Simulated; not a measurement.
ZnSe, carrier doping

Consider ZnSe in the zinc blende structure (space group F-43m, No. 216).

```
CELL_PARAMETERS angstrom
      0.00000     2.83273     2.83273
      2.83273     0.00000     2.83273
      2.83273     2.83273     0.00000
ATOMIC_POSITIONS crystal
  Se 0.75000 0.75000 0.75000
  Zn 0.00000 0.00000 0.00000
```

Carriers are added at fixed cell with a uniform background; the Fermi–Dirac width is that of 300 K.

Level of theory: r2SCAN (PAW; 500 eV plane waves; no spin-orbit coupling).

Notes on the quantities. Fermi level from band edge: Fermi level relative to the doped band's edge (positive inside the band; to 0.05 eV).

```json
[
 {"variant": "undoped", "Fermi level from band edge": "–", "gap between the host's bands": "1.87 eV"},
 {"variant": "electrons 1.0×10^21 cm⁻³", "Fermi level from band edge": "+1.25 eV", "gap between the host's bands": "1.85 eV"},
 {"variant": "electrons 2.0×10^21 cm⁻³", "Fermi level from band edge": "+1.45 eV", "gap between the host's bands": "1.83 eV"},
 {"variant": "electrons 5.0×10^21 cm⁻³", "Fermi level from band edge": "+1.70 eV", "gap between the host's bands": "1.78 eV"},
 {"variant": "electrons 1.0×10^22 cm⁻³", "Fermi level from band edge": "+2.00 eV", "gap between the host's bands": "1.71 eV"},
 {"variant": "holes 1.0×10^21 cm⁻³", "Fermi level from band edge": "+0.20 eV", "gap between the host's bands": "1.89 eV"},
 {"variant": "holes 2.0×10^21 cm⁻³", "Fermi level from band edge": "+0.30 eV", "gap between the host's bands": "1.92 eV"},
 {"variant": "holes 5.0×10^21 cm⁻³", "Fermi level from band edge": "+0.50 eV", "gap between the host's bands": "2.00 eV"},
 {"variant": "holes 1.0×10^22 cm⁻³", "Fermi level from band edge": "+0.70 eV", "gap between the host's bands": "2.13 eV"}
]
```

Carriers are added with a uniform compensating background; total energy and stress of such cells depend on the potential's zero and are not compared; many-body gap narrowing is missing at this level. Whether these cells are dynamically stable was not tested.
